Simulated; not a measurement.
Input and output of a self-consistent single point for SrCo₂P₂ (I4mm, 5 atoms in the cell) (unnamed code).

Method of the run: PBEsol, default PAW files made with PBE (plane waves; the unnamed code).

The change in words: lattice scaled by 0.98; kpoints.mp_grid.grid: 8 8 8 → 11 11 11; scf.occupations.width: 0.1 eV → 0.05 eV. Reference geometry:
```yaml
crystal:
  lattice:
    - [-1.89158, 1.89158, 5.71491]
    - [1.89158, -1.89158, 5.71491]
    - [1.89158, 1.89158, -5.71491]
  atoms:
    - { symbol: Sr, position: [0.00438, 0.00438, 0.00000] }
    - { symbol: Co, position: [0.75000, 0.25000, 0.50000], spin: 3.0 }
    - { symbol: Co, position: [0.25000, 0.75000, 0.50000], spin: 3.0 }
    - { symbol: P, position: [0.65404, 0.65404, 0.00000] }
    - { symbol: P, position: [0.34596, 0.34596, 0.00000] }
```
(The spins are starting values, not results.)

Reference input (self-consistent single point, DFT, PBEsol, plane waves, default PAW files made with PBE): basis.ecutwfc = 420 eV; kpoints.mp_grid.grid = 8 8 8; hamiltonian.xc = pbesol; hamiltonian.pseudopotentials = {kind: paw} (the program's default PAW files); magnetization.spin_polarized = true; scf.occupations.method = fermi_dirac; scf.occupations.width = 0.1 eV. This run's input differs from it in these lines:

Unnamed-code input:
```diff
@@ -2,11 +2,11 @@
   lattice:
-    - [-1.891578, 1.891578, 5.714914]
-    - [1.891578, -1.891578, 5.714914]
-    - [1.891578, 1.891578, -5.714914]
+    - [-1.853746, 1.853746, 5.600616]
+    - [1.853746, -1.853746, 5.600616]
+    - [1.853746, 1.853746, -5.600616]
   atoms:
-    - { symbol: Sr, position_ang: [0.000000, -0.000000, 0.050005] }
-    - { symbol: Co, position_ang: [0.000000, 1.891578, 2.857457], spin: 3.0 }
-    - { symbol: Co, position_ang: [1.891578, 0.000000, 2.857457], spin: 3.0 }
-    - { symbol: P, position_ang: [0.000000, -0.000000, 7.475565] }
-    - { symbol: P, position_ang: [0.000000, -0.000000, 3.954263] }
+    - { symbol: Sr, position_ang: [-0.000000, 0.000000, 0.049005] }
+    - { symbol: Co, position_ang: [0.000000, 1.853746, 2.800308], spin: 3.0 }
+    - { symbol: Co, position_ang: [1.853746, 0.000000, 2.800308], spin: 3.0 }
+    - { symbol: P, position_ang: [-0.000000, 0.000000, 7.326054] }
+    - { symbol: P, position_ang: [0.000000, -0.000000, 3.875178] }
 basis:
@@ -15,3 +15,3 @@
   mp_grid:
-    grid: [8, 8, 8]
+    grid: [11, 11, 11]
 hamiltonian:
@@ -25,3 +25,3 @@
     method: fermi_dirac
-    width: 0.1
+    width: 0.05
 output:
```

The program printed (abridged):

```
SCF iter   1: F=—  HF=-15169.909312 eV  |F-HF|=—  |Δ(HF+E_count)|=         —  Δρ=3.05e-1 (↑3.05e-1 ↓7.89e-2)  dr2=3.55e1  dr2_m=2.49e1  M=0.471 μB ∫|m|=1.097 μB  β_m=0.30  ethr=3.10e-3  ⟨swp⟩=9.0  Hψ=47938  notcnv=0
Mixer restart at iter 1: flushing history
all-band conjugate gradients solve this SCF's bands
preconditioner: auto → Kerker (q_TF=auto, 2.572 Å⁻¹)
spin=Collinear: Kerker preconditioning applied to the charge; magnetization (m = ρ↑ − ρ↓) channel mixes plain (no charge-response kernel on spin).
   [... lines left out ...]
SCF iter  12: F=—  HF=-15162.732666 eV  |F-HF|=—  |Δ(HF+E_count)|=   1.14e-8  Δρ=1.27e-6 (↑1.27e-6 ↓8.33e-7)  dr2=3.00e-9  dr2_m=5.22e-10  M=0.803 μB ∫|m|=0.861 μB  β_m=1.00  ethr=2.99e-10  ⟨swp⟩=2.0  Hψ=10947  notcnv=0  defer=523
SCF iter  13: F=-15162.732666 eV  HF=-15162.732666 eV  |F-HF|=9.79e-9  |Δ(HF+E_count)|=  7.13e-10  Δρ=2.23e-6 (↑2.23e-6 ↓1.77e-6)  dr2=1.09e-8  dr2_m=4.22e-11  M=0.803 μB ∫|m|=0.861 μB  ethr=5.55e-12  ⟨swp⟩=10.0  Hψ=36149  notcnv=0
SCF 1 converged in 13 iterations: F = -15162.732666 eV  dr2 = 1.09e-8
Magnetization: 0.8026 μB (27.4013 up, 26.5987 down)
Absolute magnetization: 0.8608 μB (∫|ρ↑−ρ↓|, with the PAW one-centre terms)
Spin contamination: 0.0176 ħ² per cell (⟨S²⟩ above its minimum at these occupations)
Per-site moments (μB): [0.0082, 0.3785, 0.3785, 0.0047, 0.0048]
Free energy (F): -15162.732666 eV
Internal energy: -15162.707310 eV  (E = F + TS)
E sigma→0 (E₀):  -15162.719988 eV
Entropy (-TS):   -0.025356 eV (-5.071 meV/atom)
Fermi energy:    13.310215 eV
--- Forces (eV/Å), atoms counted from 1 ---
  atom   1  Sr     0.00000000     0.00000000    -0.26283379
   [... lines left out ...]
  atom   5  P     -0.00000000    -0.00000000     1.18102840
--- Stress (GPa, compression-positive) ---
        6.690928      -0.000000       0.000000
       -0.000000       6.690928       0.000000
        0.000000       0.000000       6.350864
  P = ⅓ Tr σ = 6.5776 GPa (65.776 kbar)
  The stress holds the Pulay correction. Without it, at fixed plane waves, as pw.x and ABINIT print it: P = 6.5029 GPa
```

The run converged in 13 iterations. Against the reference run the free energy goes up by 20.9 meV/atom (much of it from the narrower smearing, not the compression: −TS goes from -0.117 to -0.025 eV per cell, and the energy extrapolated to zero smearing rises less), the pressure goes from -1.69 to 6.58 GPa, the largest force goes from 0.409 to 1.181 eV/Å and the size of the net moment stays at 0.16 μB/atom.

The starting cell comes from a database of computed structures (which also holds hypothetical and non-ambient phases and stackings), without a prior relaxation at this level. Its lattice was rescaled by up to half a per cent. One atom was moved a little off its site on purpose. For this run, on top of that: lattice scaled by 0.98. The moments shrank to a small part of their start, a low-spin state that need not be the lowest. With a pressure of about 7 GPa the cell is away from its equilibrium volume at this level. Forces in this geometry exceed 1 eV/Å. The unnamed code's pressure includes its estimate of the finite-basis (Pulay) stress.

Cost on one core of a shared machine: roughly 2 min.
